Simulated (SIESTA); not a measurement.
## Short convergence ladders for I (Cm, 4 atoms in the cell)

```yaml
crystal:
  lattice:
    - [2.40218, -3.64590, 0.00000]
    - [2.40218, 3.64590, 0.00000]
    - [0.00000, 0.00000, 9.81937]
  atoms:
    - { symbol: I, position: [0.84600, 0.84600, 0.88809] }
    - { symbol: I, position: [0.65400, 0.65400, 0.38300] }
    - { symbol: I, position: [0.34600, 0.34600, 0.61700] }
    - { symbol: I, position: [0.15400, 0.15400, 0.11700] }
```

Base method: GGA PBE, numerical atomic orbitals DZP, PseudoDojo PBE standard norm-conserving potentials (rewritten from UPF to PSML) (SIESTA).

Base settings: XC.functional = GGA; XC.authors = PBE; potentials = PseudoDojo PBE standard; PAO.BasisSize = DZP; PAO.EnergyShift = 0.005 Ry; MeshCutoff = 400 Ry; kgrid.MonkhorstPack = 2 2 1; OccupationFunction = FD; ElectronicTemperature = 20 meV; MaxSCFIterations = 150.

**The cutoff for other potential files**

Level: DFT, GGA PBE, numerical atomic orbitals DZP, PseudoDojo PBE stringent norm-conserving potentials (rewritten from UPF to PSML).

In this ladder: pseudopotentials = PseudoDojo PBE stringent.

The second cell is the first with its lattice scaled by 0.98.

The k-mesh stays at the base's, so the ladder's end is converged at best in this setting alone.

Only quantities that move along the ladder and can be compared are tabulated; the gap is left out on so coarse a mesh.

```tsv
MeshCutoff	free energy less the last step's (meV/atom)	energy of the compressed cell less the first (meV/atom)	largest difference of a force vector from the last step's (eV/Å)
340 Ry (396 Ry used)	-3.80	-13.18	0.069
400 Ry (413 Ry used)	-2.21	-13.95	0.040
600 Ry (618 Ry used)	-0.89	-13.23	0.028
800 Ry (890 Ry used)	0.00	-13.61	0.000
```

Coarsest MeshCutoff that holds the forces within 0.02 eV/Å: not settled: the last two steps still differ by 0.028 eV/Å, over half the tolerance, so the ladder does not show it.

Coarsest MeshCutoff that holds the energy of the compressed cell less the first within 0.2 meV/atom: not settled: the last two steps still differ by 0.37 meV/atom, over half the tolerance, so the ladder does not show it.

State of the free energy at the end of the ladder: still drifting one way, by 2.2 meV/atom over the last two steps, so the last step is no safe reference.

The energy difference between the two cells stays within 1 meV/atom of the last step's from 340 Ry on, the total only from 600 Ry on: much of the error is common to both cells and cancels. The sign of this difference is not to be trusted: at 400 Ry and DZP it is -13.95 meV/atom with the stringent potentials but +33.29 meV/atom with the standard ones, each with the orbitals generated for it. The ladder shows only how it moves with the cutoff.

**The setting basis size**

Level: DFT, GGA PBE, numerical atomic orbitals from SZ to TZP, PseudoDojo PBE standard norm-conserving potentials (rewritten from UPF to PSML).

Moved along: PAO.BasisSize.

The second cell is the first with its lattice scaled by 0.98.

The mesh stays at the base's, so the ladder's end is converged at best in this setting alone.

The sets are ordered by size and need not be nested.

Only quantities that move along the ladder and can be compared are tabulated; the gap is left out on so coarse a mesh.

```csv
basis (functions),energy of the compressed cell less the first (meV/atom),pressure (GPa),largest difference of a force vector from the last step's (eV/Å)
SZ (16),88.79,4.36,2.023
DZ (32),76.44,3.78,1.299
SZP (36),38.39,1.42,0.639
DZP (52),33.29,1.19,0.018
TZP (68),32.22,1.11,0.000
```

Coarsest basis (functions) that holds the pressure within 1 GPa of the last step, with all finer ones: SZP (36); the step before is off by 2.7 GPa.

Coarsest basis (functions) that holds the forces within 0.02 eV/Å: not settled: the last two steps still differ by 0.018 eV/Å, over half the tolerance, so the ladder does not show it.

Coarsest basis (functions) that holds the energy of the compressed cell less the first within 2 meV/atom: not settled: the last two steps still differ by 1.1 meV/atom, over half the tolerance, so the ladder does not show it.

On the base run: the starting cell has typed, rounded lattice constants, without a prior relaxation at this level. Its lattice was rescaled by up to half a per cent. One atom was moved a little off its site on purpose. Values carry the incompleteness of an atom-centred basis. In the base run, forces exceed 1 eV/Å. The mesh is very coarse (it stands for a supercell whose shortest vector is 9 Å): a converged loop gives no converged values here.

Left out of this page: 1 run of the series failed or unconverged; 3 runs of the series unsound by tests on forces, stress, charge or solver warnings.
